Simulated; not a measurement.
# Worked energetics: beta-cristobalite SiO2(111) with single silanols

beta-cristobalite SiO2(111) with single silanols, surface cell 10.3 x 10.3 Å, 1x1x1 k points. Computed with PBE-D3(BJ) (plane waves to 420 eV, PAW). The slab states were run without spin polarisation. Saddle heights at 0 K without zero-point terms (NEB or saddle search) between ends relaxed from single starting guesses; cell and mesh not converged. The saddle order is not shown.

Consider this step: H2O attacks the fragment of BCl3 (once exchanged) and HCl forms, starting from the surface left by an earlier step (BCl3 exchanges a ligand with a surface O-H group and HCl forms), after HCl has left.

Total energies of the cell in eV (only differences have meaning):

| state | energy (eV) |
|---|---|
| start | -31415.299 |
| top of the barrier | -31414.841 |
| end | -31415.852 |

Problem. Work out the barrier, the reaction energy, the back barrier, the rate at 473 K and the temperature at which it reaches one per second, for an assumed prefactor of 1e13 per second.

Solution. Barrier = -31414.841 - (-31415.299) = 0.46 eV. Reaction energy = -31415.852 - (-31415.299) = -0.55 eV. Back barrier = -31414.841 - (-31415.852) = 1.01 eV.
With an assumed prefactor of 1e13 per second, the rate at 473 K (kT = 0.0408 eV) is 1e13 x exp(-0.46 / 0.0408) = about 10^8.1 per second, and it reaches one per second at T = 0.46 / (8.617e-5 x ln 1e13) = about 180 K. This rate is for a molecule that stays adsorbed, which desorption can pre-empt. A hydrogen atom moves in this step, so zero-point energy and tunnelling, left out here, usually make it faster, above all at low temperature.

The cristobalite slab is an idealised model of a hydroxylated silica surface, not a relaxed bulk phase.
